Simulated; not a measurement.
**Response to strain in InPd**

The reference is InPd in the CsCl type structure (space group Pm-3m, No. 221; a = 3.3063 Å; relaxed with 0.1 eV smearing). Axes: x, y, z lie along the cube axes.

Strains are applied to the cell and any free atomic positions relax; under biaxial strain the out-of-plane vector relaxes too.

Computed with PBE (PAW, no spin-orbit coupling).

Notes on the quantities. in-plane stress: mean in-plane stress (compression positive); energy relative to the base: free energy F.

| change | in-plane stress | volume per atom | energy relative to the base |
|---|---|---|---|
| base | – | 18.07 Å³ | 0 meV/atom |
| biaxial strain −3.00 %, plane normal [001], relaxed out of plane | +1.9 GPa | 17.88 Å³ | +6.7 meV/atom |
| biaxial strain −2.50 %, plane normal [001], relaxed out of plane | +1.6 GPa | 17.90 Å³ | +4.7 meV/atom |
| biaxial strain −1.50 %, plane normal [001], relaxed out of plane | +1.0 GPa | 17.97 Å³ | +1.6 meV/atom |
| biaxial strain −1.00 %, plane normal [001], relaxed out of plane | +0.6 GPa | 18.00 Å³ | +0.7 meV/atom |
| biaxial strain −0.50 %, plane normal [001], relaxed out of plane | +0.3 GPa | 18.04 Å³ | +0.2 meV/atom |
| biaxial strain +0.50 %, plane normal [001], relaxed out of plane | -0.3 GPa | 18.11 Å³ | +0.2 meV/atom |
| biaxial strain +1.00 %, plane normal [001], relaxed out of plane | -0.7 GPa | 18.15 Å³ | +0.7 meV/atom |
| biaxial strain +2.00 %, plane normal [001], relaxed out of plane | -1.5 GPa | 18.25 Å³ | +3.2 meV/atom |
| biaxial strain +3.00 %, plane normal [001], relaxed out of plane | -2.4 GPa | 18.37 Å³ | +7.6 meV/atom |

Stability against distortions was not tested. The final runs are not spin-polarised.
